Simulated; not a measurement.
The reference is SnO in the litharge type structure (space group P4/nmm, No. 129; a = 3.7690 Å, c = 4.5602 Å; layered, stacked along the Cartesian z axis).

Level of theory: PBEsol-D3(BJ), without spin-orbit coupling, earlier PAW set.

Before the change:

```
Property            Value
---------------  --------
Volume per atom  16.19 Å³
```

Modification: full substitution Sn → Ni; the structure is relaxed again.

Tabulated Pauling electronegativity and covalent radius: Sn 1.96, 1.39 Å; Ni 1.91, 1.24 Å.

**Question.** Estimate the effect on the volume per atom.

**Answer.** The volume per atom decreases by 6.47 Å³, from 16.19 Å³ to 9.72 Å³.

Stability against distortions was not tested. As relaxed here, NiO is a hypothetical phase, not in the database extracts checked. Starting moments died away, wholly or in part, for Sn → Ni; another magnetic solution may exist. No Hubbard U is applied and the magnetic state is the run's own (NiO non-magnetic); the run started from parallel Ni moments; other magnetic orders, such as antiparallel moments on the cell's two Ni atoms, can change the volume. The final runs are not spin-polarised. NiO changed shape or symmetry markedly on relaxing and may have left the parent's structure type. The program warned that a D3 coordination switch lies within reach, so dispersion energies are less smooth here.
